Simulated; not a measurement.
Checking a run of the unnamed code on GeSe (Pnma, 8 atoms in the cell). The aim is a self-consistent single point with DFT, PBE, plane waves, default PAW files.

Cell that was meant: a = 11.0544 Å, b = 3.8432 Å, c = 4.5400 Å, α = 90.00°, β = 90.00°, γ = 90.00°.

Part of the input:

```yaml
# GeSe
crystal:
  lattice:
    - [5.849737, 0.000000, 0.000000]
    - [0.000000, 2.033720, 0.000000]
    - [0.000000, 0.000000, 2.402471]
  atoms:
    - { symbol: Ge, position: [0.122100, 0.250000, 0.127700] }
    - { symbol: Ge, position: [0.377900, 0.750000, 0.627700] }
```

Output, abridged:

```
WARN dft: RAYON_NUM_THREADS=1 ignored (pool sized by the plan → 1); use --threads N
Pseudopotentials: kind: paw
   [... lines left out ...]
Bands: 72, of which v1, the nominal top of the filled ones, is band 60 counted from 1 (59 counted from 0)
Symmetry: 8 space group operations
Space group: Pnma (ITA 62), of the structure as read, at distance tolerance 3.1e-5 Å
k-points: 18 of 40
Initial density: superposition of atomic densities (neutral atoms: chi_scale 0, normalization atom), corrected by the library's trained network
Initial wavefunctions: pseudopotential atomic-orbital guess
Eigensolver: davidson
Functional: x = pbe(κ = 0.804, μ = 0.2195149727645171), c = pbe(β = 0.06672455060314922)
SCF iter   1: F=—  HF=-38749.475890 eV  |F-HF|=—  |Δ(HF+E_count)|=         —  Δρ=1.98e0  dr2=7.31e2  ethr=1.77e-3  ⟨swp⟩=21.9  Hψ=12267  notcnv=0  defer=35
all-band conjugate gradients solve this SCF's bands
preconditioner: auto → LDOS
SCF iter   2: F=—  HF=-38843.148294 eV  |F-HF|=—  |Δ(HF+E_count)|=    9.37e1  S|Δr|=    0.00e0  Δρ=1.63e0  dr2=9.11e2  ethr=1.77e-3  ⟨swp⟩=20.2  Hψ=11981  notcnv=0  defer=120
   [... lines left out ...]
SCF iter   9: F=—  HF=-38494.405531 eV  |F-HF|=—  |Δ(HF+E_count)|=   2.49e-4  S|Δr|=    0.00e0  Δρ=4.79e-4  dr2=3.12e-5  ethr=3.19e-7  ⟨swp⟩=4.6  Hψ=2895  notcnv=0  defer=117
SCF iter  10: F=—  HF=-38494.405518 eV  |F-HF|=—  |Δ(HF+E_count)|=   1.30e-5  S|Δr|=    0.00e0  Δρ=6.45e-5  dr2=9.03e-7  ethr=2.60e-8  ⟨swp⟩=4.7  Hψ=2892  notcnv=0  defer=117
SCF iter  11: F=-38494.405519 eV  HF=-38494.405519 eV  |F-HF|=4.74e-8  |Δ(HF+E_count)|=   5.14e-7  S|Δr|=    0.00e0  Δρ=1.58e-5  dr2=3.66e-8  ethr=8.33e-11  ⟨swp⟩=64.4  Hψ=20469  notcnv=0
SCF 1 converged in 11 iterations: F = -38494.405519 eV  dr2 = 3.66e-8
Stability not checked (fill_not_monotonic)
Free energy (F): -38494.405519 eV
Internal energy: -38494.410121 eV  (E = F + TS)
E sigma→0 (E₀):  -38494.407053 eV
Entropy (-TS):   0.004602 eV (0.575 meV/atom)
Fermi energy:    76.042477 eV
--- Forces (eV/Å), atoms counted from 1 ---
  atom   1  Ge   -96.74775740     0.00000000   -81.63598841
  atom   2  Ge    96.74775740     0.00000000   -81.63598841
  atom   3  Ge    96.74775740    -0.00000000    81.63598841
   [... lines left out ...]
  atom   8  Se    65.68914840    -0.00000000    78.03284863
--- Stress (GPa, compression-positive) ---
     5763.777174       0.000000      -0.000000
        0.000000    6124.817901      -0.000000
       -0.000000      -0.000000    5619.044288
  P = ⅓ Tr σ = 5835.8798 GPa (58358.798 kbar)
  The stress holds the Pulay correction. Without it, at fixed plane waves, as pw.x and ABINIT print it: P = 5804.7689 GPa
```

Task: Can these results be used? Check the input.

Result: The run is not sound. The fault is this: lattice multiplied by the bohr radius once too often. 1 bohr is 0.529 Å, so a mix-up scales every length by 1.89 or 0.529 and the volume by 6.75 or 0.148. To fix it, give the lengths in the unit that the key or card expects. The run converged in 11 iterations without an error; against the sound input the free energy rises by 70.5 eV/atom, the pressure goes from 1.22 to 5836 GPa, the largest force goes from 0.180 to 126.6 eV/Å and no clean gap remains on the mesh (levels overlap or are partly filled), against 0.90 eV before.

An input that runs soundly differs in these lines (not the only fix; some lines may just follow from the change or write a value another way):
```diff
-    - [5.849737, 0.000000, 0.000000]
-    - [0.000000, 2.033720, 0.000000]
-    - [0.000000, 0.000000, 2.402471]
+    - [11.054401, 0.000000, 0.000000]
+    - [0.000000, 3.843173, 0.000000]
+    - [0.000000, 0.000000, 4.540012]
```

With that input, the run converged in 7 iterations: free energy E − TS (on the zero of these files) -39058.0402 eV; top of the valence band (on the code's own zero) 7.90 eV; gap on the k-point mesh 0.90 eV; pressure 1.22 GPa; largest force (vector length) 0.180 eV/Å (DFT, PBE, plane waves, default PAW files).

On the sound input: the starting cell was generated: these elements placed on a structure prototype, without a prior relaxation; it need not be a known phase or ordering of this composition. The unnamed code's pressure includes its estimate of the finite-basis (Pulay) stress.
